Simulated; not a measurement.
BeS (model structure, started from the NiAs type, P6₃/mmc, No. 194, 4 atoms in the cell) was calculated with PBE (PAW).

Run with plane-wave cutoff 520 eV, 12×12×8 k mesh (along the axes of the cell as run), Fermi–Dirac smearing 0.01 eV, scalar-relativistic PAW data made under PBE.

Computed at the level's own relaxed cell.

```
BeS
1.0
    3.30057     0.00000     0.00000
   -1.65028     2.85838     0.00000
    0.00000     0.00000     5.24681
Be S
2 2
Cartesian
  0.00000   0.00000   0.00000
  0.00000   0.00000   2.62340
  0.00000   1.90558   1.31170
  1.65028   0.95279   3.93511
```

Problem. List the 10 lowest band energies at Γ above −25 eV (eV, relative to the valence band maximum), grouping those that round alike.

Solution. At Γ: -15.24, -12.87, -7.22, -0.82 (×2), -0.78 (×2), 0.00, 3.41, 4.77.

Note: the relaxation could raise the start's symmetry but not lower it, so the cell can be a saddle point.

A model structure was made by putting elements into a prototype or built by hand; it is no filed structure, need not be a known phase, and can be a saddle point held by its symmetry.
